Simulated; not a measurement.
H on the 1x1 (100) surface of rock-salt HfC (cut with top plane C + Hf), one in a 2x2 cell, energies for each (43.3 Å²). Energies are against ½ H2(g), without zero-point or thermal terms; each site is named by its start, and symmetry kept H from sliding sideways off it, so the weaker sites need not be minima.

Calculation: PBE (plane waves to 420 eV, PAW).

### Question
Which site binds most strongly?
A) hollow C-C-Hf-Hf
B) top Hf
C) top C

### Answer
C, top C. Adsorption energies: top C -0.43 eV; hollow C-C-Hf-Hf 0.79 eV; top Hf 1.34 eV.
